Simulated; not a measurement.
**Pd: response to strain**

Start from Pd in the fcc (Cu type) structure (space group Fm-3m, No. 225; a = 3.945 Å; relaxed with 0.1 eV smearing). Axes: x, y, z lie along the cube axes.

Strains are applied to the cell and any free atomic positions relax.

Level of theory: PBE, PAW, cutoff 420 eV, scalar-relativistic without spin-orbit coupling.

Candidates:
(a) tensor shear ε_yz = +1.82 %
(b) isotropic strain +4.35 %
(c) uniaxial strain ε_yy = −2.96 %
(d) uniaxial strain ε_zz = −0.83 %

Notes on the quantities. energy relative to the base: free energy F.

Problem. Order them by energy relative to the base, highest first.

Solution. (b) isotropic strain +4.35 % (+112 meV/atom), (c) uniaxial strain ε_yy = −2.96 % (+9.0 meV/atom), (a) tensor shear ε_yz = +1.82 % (+4.6 meV/atom), (d) uniaxial strain ε_zz = −0.83 % (+0.7 meV/atom)

Whether these cells are dynamically stable was not tested. The final runs are not spin-polarised. Pd lies near a magnetic instability that expansion can trigger; it was not tested.
